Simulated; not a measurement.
```xyz
54
Lattice="-0.0407 8.2302 8.2883 8.2417 -0.0337 8.2813 8.2348 8.2162 -0.0268" Properties=species:S:1:pos:R:3 pbc="T T T"
Al     0.0093    -0.0258     0.0121
Si     2.6993     2.7427    -0.0008
Al     5.5083     5.5145    -0.0517
Al     2.7812    -0.0445     2.7662
Al     5.5612     2.6854     2.7609
Si     8.2759     5.4446     2.8254
Si     5.4464    -0.0084     5.4691
Si     8.2027     2.6765     5.5055
Si    11.0331     5.4357     5.4501
Si    -0.0175     2.7611     2.7426
Si     2.6956     5.4698     2.7317
Si     5.5037     8.2581     2.7497
Si     2.7804     2.7276     5.5174
Si     5.5295     5.4353     5.5672
Al     8.3085     8.2148     5.5430
Si     5.4728     2.7035     8.2342
Si     8.1554     5.4425     8.2955
Al    10.9708     8.2087     8.1882
Si    -0.0341     5.4989     5.4926
Si     2.6658     8.2363     5.5201
Si     5.4333    11.0402     5.5035
Al     2.7056     5.4328     8.2945
Al     5.4522     8.1847     8.3218
Al     8.2066    10.9754     8.2452
Si     5.4473     5.4801    11.0442
Si     8.1651     8.1959    11.0289
Al    10.9661    10.9814    10.9917
P      1.3488     1.4396     1.3999
Si     4.0691     4.1329     1.3701
P      6.8798     6.8472     1.5454
Si     4.0915     1.3881     4.1652
P      6.8976     4.1547     4.1801
P      9.6253     6.7571     4.1589
Si     6.8093     1.3389     6.9143
P      9.5745     4.0866     6.9228
P     12.3414     6.8116     6.7815
P      1.3682     4.1285     4.1424
P      4.1095     6.8603     4.1359
Si     6.8404     9.6096     4.1566
Si     4.1005     4.0917     6.8652
Si     6.8707     6.8348     6.8838
Si     9.6461     9.6858     6.8488
Si     6.8223     4.0667     9.6687
P      9.5594     6.7919     9.6851
Si    12.4047     9.5246     9.6242
Si     1.3802     6.8008     6.8427
Si     4.0566     9.6163     6.8626
Si     6.8516    12.3603     6.8127
Si     4.0798     6.7616     9.6961
Si     6.9066     9.5378     9.6521
Si     9.4789    12.3717     9.7105
Si     6.8328     6.8021    12.4055
Si     9.5991     9.5425    12.3872
P     12.3532    12.3448    12.4221
```

The mixing enthalpy is taken against the end members in the zinc blende type, relaxed in the same cell and mesh.

The numbers are results of PBE (plane waves to 420 eV, PAW), not measurements. Scalar-relativistic, without spin–orbit coupling; PBE gaps are too small against experiment. Its k-point mesh 2×2×2 shifted by 0.5, 0.5, 0.5, Fermi–Dirac width 0.01 eV.

Q: Give the composition and order of this alloy cell, and its volume, bond lengths, mixing enthalpy and gap.

A: A 54-atom cell of (Al,Si)(P,Si) started in the zinc blende structure, site fractions Al 0.370, Si 0.630, P 0.370, Si 0.630, short-range order -0.01 in the first shell of the mixed sites (0 is random, a negative value favours unlike neighbours), space group P1 at the end.
| Quantity | Result |
|---|---|
| volume per atom | 20.91 Å³ |
| Si–Si bonds | 2.362 Å on average, from 2.283 to 2.430 (39) |
| Al–Si bonds | 2.416 Å on average, from 2.370 to 2.501 (29) |
| P–Si bonds | 2.370 Å on average, from 2.307 to 2.473 (29) |
| Al–P bonds | 2.444 Å on average, from 2.403 to 2.498 (11) |
| mixing enthalpy per site of the first mixed sublattice | 488 meV |
| departure of the mean lattice parameter from Vegard's line | +0.5 % |
| PBE gap over the mesh and listed points off it | closed or nearly so |
